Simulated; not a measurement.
## Response to strain in Ge

Consider Ge (space group P6_3/mmc, No. 194; a = 4.067 Å, c = 13.336 Å; a cell from a computed database, its experimental status unchecked). Axes: x lies along a and z along c of the hexagonal cell.

Strains are applied to the cell and any free atomic positions relax; under biaxial strain the out-of-plane vector relaxes too.

Levels (PAW, earlier PAW set): PBE (420 eV, without spin-orbit coupling); PBEsol (420 eV, no spin-orbit coupling).

The base cell above is that of PBE; each level relaxes its own structures.

| case | shortest interatomic distance, PBE | shortest interatomic distance, PBEsol |
|---|---|---|
| biaxial strain +1.99 %, plane normal [001], relaxed out of plane | 2.493 Å | 2.456 Å |
| biaxial strain +4.69 %, plane normal [001], relaxed out of plane | 2.500 Å | ___ |
| uniaxial strain ε_xx = −2.23 % | 2.467 Å | 2.430 Å |
| uniaxial strain ε_xx = +3.73 % | 2.501 Å | ___ |
| uniaxial strain ε_yy = −3.89 % | 2.442 Å | 2.407 Å |
| uniaxial strain ε_yy = +2.28 % | 2.496 Å | ___ |
| uniaxial strain ε_zz = −0.64 % | 2.477 Å | 2.440 Å |
| tensor shear ε_xz = −0.32 % | 2.487 Å | ___ |

Complete the table.


- biaxial strain +4.69 %, plane normal [001], relaxed out of plane, shortest interatomic distance, PBEsol: 2.463 Å
- uniaxial strain ε_xx = +3.73 %, shortest interatomic distance, PBEsol: 2.465 Å
- uniaxial strain ε_yy = +2.28 %, shortest interatomic distance, PBEsol: 2.459 Å
- tensor shear ε_xz = −0.32 %, shortest interatomic distance, PBEsol: 2.450 Å

PBE lies above PBEsol in every row, by 0.035 Å to 0.037 Å. They put the cases in the same order.

Stability against distortions was not tested. This is not the structure that Ge has at room temperature and ambient pressure.
